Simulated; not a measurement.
## ZnS, response to strain

Take ZnS in the wurtzite structure (space group P6_3mc, No. 186) as the base.

```
ZnS
1.0
    3.84514     0.00000     0.00000
   -1.92257     3.32999     0.00000
    0.00000     0.00000     6.30573
Zn S
2 2
Direct
  0.66667   0.33333   0.99985
  0.33333   0.66667   0.49985
  0.66667   0.33333   0.62535
  0.33333   0.66667   0.12535
```

Cartesian axes are those of the cell as printed.

Strains are applied to the cell and any free atomic positions relax.

The values are results of PBE/PAW, no spin-orbit coupling, earlier PAW set, not measurements.

```json
[
 {"uniaxial strain ε_yy (%)": "0", "band gap (eV)": "2.07"},
 {"uniaxial strain ε_yy (%)": "0.7", "band gap (eV)": "?"},
 {"uniaxial strain ε_yy (%)": "0.88", "band gap (eV)": "2.03"},
 {"uniaxial strain ε_yy (%)": "3.33", "band gap (eV)": "1.89"}
]
```

**Question.** Fit E_g = E₀ + Dε (ε in %) to the rows shown and predict the withheld row.

**Answer.** Least squares on the printed values gives E₀ = 2.07 eV, D = -54.7 meV per % of strain (largest residual 0.00 eV); this predicts 2.04 eV, and the run gives 2.04 eV, in agreement.

Stability against distortions was not tested.
